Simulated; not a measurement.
```
InP
1.0
    0.00000     2.91299     2.91299
    2.91299     0.00000     2.91299
    2.91299     2.91299     0.00000
P In
1 1
Direct
  0.25000   0.25000   0.25000
  0.00000   0.00000   0.00000
```

Dynamical quadrupoles are not included, which affects long acoustic waves in this non-centrosymmetric crystal.

Q: What linear thermal expansion coefficient does the quasi-harmonic free energy on LDA density-functional theory (plane waves, PAW) give at 750 K, and what isobaric heat capacity per mole of formula units and Grüneisen parameter?

A: α = 5.9 × 10⁻⁶ K⁻¹; C_P = 49.5 J/(mol K); γ = 0.69. Whether this phase is the stable one at each condition was not tested.

The program is an electronic-structure code.
